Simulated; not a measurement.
A self-consistent single point of TaAs (I4_1md, 4 atoms in the cell) with the unnamed code

Computed with LDA (PW92), PAW files made with PBE (plane waves; the unnamed code).

This input was run:

Unnamed-code input:
```yaml
crystal:
  lattice:
    - [-1.752119, 1.752119, 5.971216]
    - [1.752119, -1.752119, 5.971216]
    - [1.752119, 1.752119, -5.971216]
  atoms:
    - { symbol: Ta, position: [0.499970, 0.999970, 0.500000] }
    - { symbol: Ta, position: [0.749970, 0.749970, 0.000000] }
    - { symbol: As, position: [0.082630, 0.582630, 0.500000] }
    - { symbol: As, position: [0.332630, 0.332630, 0.000000] }
kpoints:
  mp_grid: { grid: [7, 7, 7] }
hamiltonian:
  xc: lda
  pseudopotentials: { paw: { folder: ./paw }, kind: paw }
scf:
  occupations: { method: methfessel_paxton, width: 0.1 eV }
output:
  forces: true
  eigenvalues: true
  stress: true
```

The program printed (abridged):

```
WARN basis.ecutwfc = 420 eV, the default
basis.fft_grid_basis auto: the FFT boxes are laid along the combinations [[1, 0, 1], [0, 1, 1], [0, 0, 1]] of the cell's own vectors, 3.504, 3.504 and 6.465 Å …
Pseudopotentials: kind: paw
Pseudopotential: Ta, paw, valence charge 13
Pseudopotential: As, paw, valence charge 15
Crystal: 4 atoms, lattice volume = 73.325 Å³
Basis set: ecut = 420 eV, 1411 PW (Γ), FFT grids on a1+a3, a2+a3, a3
Bands: 34, of which v1, the nominal top of the filled ones, is band 28 counted from 1 (27 counted from 0)
Symmetry: 8 space group operations
Space group: I41md (ITA 109), of the structure as read, at distance tolerance 4.2e-5 Å
k-points: 40 of 343 (time reversal used)
PAW frozen core: Ta, regenerated for the run's functional, and the local potential with it
PAW frozen core: As, regenerated for the run's functional, and the local potential with it
Initial density: superposition of atomic densities (chi_scale 0.1, normalization cell, long waves kept (reshape's long-wave potential 0.00 eV rms))
Initial wavefunctions: pseudopotential atomic-orbital guess
Eigensolver: davidson
Functional: x = slater, c = lda
SCF iter   1: F=—  HF=-28916.708599 eV  |F-HF|=—  |Δ(HF+E_count)|=         —  Δρ=3.96e-2  dr2=1.31e0  ethr=3.10e-3  ⟨swp⟩=5.2  Hψ=4715  notcnv=0
all-band conjugate gradients solve this SCF's bands
preconditioner: auto → Resta (q_TF=auto, 2.608 Å⁻¹)
SCF iter   2: F=—  HF=-28916.383900 eV  |F-HF|=—  |Δ(HF+E_count)|=   3.25e-1  S|Δr|=    0.00e0  Δρ=2.21e-2  dr2=3.73e-1  ethr=2.34e-3  ⟨swp⟩=2.0  Hψ=1859  notcnv=0  defer=52
SCF iter   3: F=—  HF=-28916.262538 eV  |F-HF|=—  |Δ(HF+E_count)|=   1.21e-1  S|Δr|=    0.00e0  Δρ=4.24e-3  dr2=1.38e-2  ethr=6.67e-4  ⟨swp⟩=2.0  Hψ=2537  notcnv=0  defer=52
SCF iter   4: F=—  HF=-28916.251796 eV  |F-HF|=—  |Δ(HF+E_count)|=   1.07e-2  S|Δr|=    0.00e0  Δρ=1.43e-3  dr2=1.83e-3  ethr=2.47e-5  ⟨swp⟩=2.0  Hψ=2529  notcnv=0  defer=52
SCF iter   5: F=—  HF=-28916.251822 eV  |F-HF|=—  |Δ(HF+E_count)|=   2.57e-5  S|Δr|=    0.00e0  Δρ=3.30e-4  dr2=9.84e-5  ethr=3.26e-6  ⟨swp⟩=2.0  Hψ=1703  notcnv=0  defer=52
SCF iter   6: F=—  HF=-28916.251813 eV  |F-HF|=—  |Δ(HF+E_count)|=   8.40e-6  S|Δr|=    0.00e0  Δρ=6.71e-5  dr2=3.44e-6  ethr=1.76e-7  ⟨swp⟩=2.6  Hψ=2288  notcnv=0  defer=52
SCF iter   7: F=-28916.251812 eV  HF=-28916.251812 eV  |F-HF|=1.30e-8  |Δ(HF+E_count)|=   1.56e-6  S|Δr|=    0.00e0  Δρ=1.25e-5  dr2=8.20e-8  ethr=1.79e-10  ⟨swp⟩=8.1  Hψ=7182  notcnv=0
SCF 1 converged in 7 iterations: F = -28916.251812 eV  dr2 = 8.20e-8
SCF converged after 7 iterations
Stability not checked (fill_not_monotonic)
Free energy (F): -28916.251812 eV
Harris-Foulkes:  -28916.251812 eV  (|F-HF|=1.30e-8)
Internal energy: -28916.251225 eV  (E = F + TS)
E sigma→0 (E₀):  -28916.251665 eV
Entropy (-TS):   -0.000587 eV (-0.147 meV/atom)
Fermi energy:    15.295178 eV
Step filling:    the computed levels leave a gap of 0.0391 eV = 0.4 smearing widths
--- Per-component energies (eV) ---
  E_band       = -649.014597
  E_kinetic    = 981.052992
  E_local      = -4751.741397  (includes V_loc(G=0)·N_el)
  E_nonlocal   = -790.748530
  E_hartree    = 2491.204048
  E_xc         = -777.341851
  E_vxc        = -616.238821  (∫ρ·V_xc dr)
  E_paw        = -19981.065269  (= ΣΔE_a)
  E_vpaw       = -453.743539  (= ΣTr[D̂ρ^β])
  E_aug_tail   = 0.000199  (compensation charges beyond the density's cutoff)
  E_ewald      = -6092.279869
  E_core_change = 4.668452  (= ΣΔE_core)
  E_smearing   = -0.000587  (= −TS)
  E_closure    = 0.000000  (closes the sum)
  Σ components = -28916.251812   (vs F -28916.251812, Δ=0.00e0)
--- Forces (eV/Å), atoms counted from 1 ---
  atom   1  Ta     0.00000000     0.00000000    -0.00313745
  atom   2  Ta    -0.00000000    -0.00000000    -0.00313745
  atom   3  As     0.00000000    -0.00000000     0.00313235
  atom   4  As     0.00000000     0.00000000     0.00313235
  max |Σ_I F_I| component: 1.02e-5 eV/Å
--- Stress (GPa, compression-positive) ---
      -15.667508       0.000000      -0.000000
        0.000000     -15.667508       0.000000
       -0.000000      -0.000000     -14.385864
  P = ⅓ Tr σ = -15.2403 GPa (-152.403 kbar)
  The stress holds the Pulay correction. Without it, at fixed plane waves, as pw.x and ABINIT print it: P = -15.2688 GPa
--- Band table (eV; the first three rows and the last of 40) ---
  k-point 0: bands = ["-53.1467", "-53.1391", "-20.4925", "-20.4925", "-20.4669", "-20.4631", "-20.4554", "-20.4541", "-20.4534", "-20.4534", "-20.4512", "-20.4444", "-19.6523", "-19.6221", "-19.6221", "-19.5016", "-19.5016", "-19.4530", "1.6565", [...]
  k-point 1: bands = ["-53.1451", "-53.1383", "-20.4986", "-20.4927", "-20.4689", "-20.4641", "-20.4617", "-20.4607", "-20.4514", "-20.4506", "-20.4450", "-20.4439", "-19.6517", "-19.6386", "-19.6305", "-19.5256", "-19.5130", "-19.4520", "2.1403", [...]
  k-point 2: bands = ["-53.1413", "-53.1367", "-20.5102", "-20.4928", "-20.4794", "-20.4789", "-20.4608", "-20.4576", "-20.4494", "-20.4489", "-20.4411", "-20.4406", "-19.7052", "-19.6802", "-19.5810", "-19.5721", "-19.5427", "-19.4543", "3.2590", [...]
  k-point 39: bands = ["-53.1425", "-53.1421", "-20.4986", "-20.4981", "-20.4635", "-20.4614", "-20.4591", "-20.4569", "-20.4532", "-20.4493", "-20.4459", "-20.4450", "-19.6601", "-19.6225", "-19.5529", "-19.5480", "-19.5139", "-19.4879", "2.7568", [...]
```

The run converged in 7 iterations.

The starting cell comes from a database of computed structures (which also holds hypothetical and non-ambient phases and stackings), without a prior relaxation at this level. Its lattice was rescaled by a random factor within 2.5 % of one. The gap of 0.0391 eV in the log is only that between the levels on the 7×7×7 mesh: TaAs is a semimetal, whose bands touch at points that the mesh misses. Spin-orbit coupling is off. Spin polarisation is off. With a pressure of about -15 GPa the cell is away from its equilibrium volume at this level. The unnamed code's pressure includes its estimate of the finite-basis (Pulay) stress.
